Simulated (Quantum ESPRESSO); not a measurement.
A user runs Quantum ESPRESSO on AlNi3 (Pm-3m, 4 atoms in the cell) and asks whether the run is sound. The aim is a self-consistent single point with DFT, revPBE, plane waves, PSlibrary PAW (PBE) pseudopotentials.

Cell that was meant: a = 3.4374 Å, b = 3.4374 Å, c = 3.4374 Å, α = 90.00°, β = 90.00°, γ = 90.00°.

Part of the input:

```fortran
  ecutrho = 300
  occupations = 'smearing'
  smearing = 'gauss'
  degauss = 0.1
  nspin = 2
  starting_magnetization(2) = 0.200
  input_dft = 'revpbe'
```

Output, abridged:

```
     file Al.pbe-n-kjpaw_psl.1.0.0.UPF: wavefunction(s)  3S 3P renormalized
   [... lines left out ...]
        k(    1) = (   0.0000000   0.0000000   0.0000000), wk =   0.0010000
        k(    2) = (   0.0000000   0.0000000   0.1000000), wk =   0.0060000
        k(    3) = (   0.0000000   0.0000000   0.2000000), wk =   0.0060000
   [... 53 lines left out ...]

     Dense  grid:    23871 G-vectors     FFT dimensions: (  36,  36,  36)

     Smooth grid:    13133 G-vectors     FFT dimensions: (  30,  30,  30)

     Initial potential from superposition of free atoms

     starting charge      32.9970, renormalised to      33.0000
     Self-consistent Calculation

     iteration #  1     ecut=    50.00 Ry     beta= 0.40

     Threshold (ethr) on eigenvalues was too large:
     Diagonalizing with lowered threshold

     total energy              =    -597.67835161 Ry
     estimated scf accuracy    <       0.16389869 Ry

     total magnetization       =     1.85 Bohr mag/cell
     absolute magnetization    =     1.88 Bohr mag/cell

     iteration #  2     ecut=    50.00 Ry     beta= 0.40

     total energy              =    -597.70394807 Ry
     estimated scf accuracy    <       0.10714971 Ry

   [... lines left out ...]

     total energy              =    -597.75387814 Ry
     estimated scf accuracy    <          3.3E-09 Ry

     total magnetization       =     0.00 Bohr mag/cell
     absolute magnetization    =     0.00 Bohr mag/cell

     iteration # 15     ecut=    50.00 Ry     beta= 0.40

     Magnetic moment per site  (integrated on atomic sphere of radius R)
     atom   1 (R=0.292)  charge=  1.2874  magn=  0.0000
     atom   2 (R=0.292)  charge=  8.7363  magn= -0.0000
     atom   3 (R=0.292)  charge=  8.7363  magn= -0.0000
     atom   4 (R=0.292)  charge=  8.7363  magn= -0.0000
     End of self-consistent calculation

     Number of k-points >= 100: set verbosity='high' to print the bands.

     the Fermi energy is    14.9281 ev

!    total energy              =    -597.75387814 Ry
     estimated scf accuracy    <          3.0E-10 Ry
     smearing contrib. (-TS)   =      -0.19949576 Ry
     internal energy E=F+TS    =    -597.55438238 Ry

     total magnetization       =    -0.00 Bohr mag/cell
     absolute magnetization    =     0.00 Bohr mag/cell

     convergence has been achieved in  15 iterations

     Forces acting on atoms (cartesian axes, Ry/au):

     atom    1 type  1   force =     0.00000000    0.00000000    0.00000000
   [... zero for the other atoms too ...]

     Total force =     0.000000     Total SCF correction =     0.000000

          total   stress  (Ry/bohr**3)                   (kbar)     P=      361.07
   0.00245450   0.00000000   0.00000000          361.07        0.00        0.00
   0.00000000   0.00245450   0.00000000            0.00      361.07        0.00
   0.00000000   0.00000000   0.00245450            0.00        0.00      361.07

   JOB DONE.
```

**Question.** Is anything amiss in this input, and did it matter?

**Answer.** The run is not sound. The fault is an energy in the wrong unit. A bare number is read in the key's own unit, and eV, Ry (13.6 eV) and Ha (27.2 eV) lie far apart, so the setting ends up far from the one that was meant. To fix it, convert the value to the unit that the key expects. The run converged in 15 iterations without an error; against the sound input the free energy goes down by 351 meV/atom, the pressure goes from 29.80 to 36.11 GPa and the size of the net moment goes from 0.17 to 0.00 μB/atom.

An input that runs soundly differs in these lines (not the only fix; some lines may just follow from the change or write a value another way):
```diff
-  degauss = 0.1
+  degauss = 0.0073499
```

With that input, the run converged in 14 iterations: free energy E − TS -8131.4535 eV; Fermi level (on the code's own zero) 14.50 eV; pressure 29.80 GPa; size of the cell's spin moment 0.70 μB; site moments (μB, in the program's spheres or projections) Al -0.02, Ni 0.26, Ni 0.26, Ni 0.26 (DFT, revPBE, plane waves, PSlibrary PAW (PBE) pseudopotentials).

On the sound input: the starting cell comes from a database of computed structures (which also holds hypothetical and non-ambient phases and stackings), without a prior relaxation at this level. Its lattice was rescaled by a random factor within 2.5 % of one. The moments shrank to a small part of their start, as expected for AlNi3, a weak itinerant ferromagnet. With a pressure of about 30 GPa the cell is away from its equilibrium volume at this level.
